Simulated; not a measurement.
# How the smallest direct gap on the k points sampled of antifluorite Rb₂S moves with the method

No measured gap is used here.

```
level (code)            value (eV)  cell (Å³/atom)
---------------------  -----------  --------------
LDA                  2.43           35.52
r²SCAN+rVV10         2.69           38.13
G0W0@HSE06    4.63 ± 0.01           37.31
G0W0@PBE0     4.89 ± 0.01           37.31
G0W0@r²SCAN   4.27 ± 0.01           37.31
```

Computed values are for a static lattice. Spin–orbit coupling is included only where a level's name says +SOC; with heavier elements it mostly lowers gaps and can invert bands.  A ± on a computed value is a rough bar: the spread of its extrapolation, a floor set from checks against published values, or a statistical error. G0W0@HSE06, G0W0@PBE0: GW on a hybrid start was not checked against another program. Values are at the measured cell; LDA at the level's own relaxed cell; r²SCAN+rVV10 at the level's own equilibrium cell. Cutoffs differ between the levels. The program's density-functional and Hartree–Fock values are scalar-relativistic unless marked +SOC, with PAW data made under PBE.

The program is an electronic-structure code.
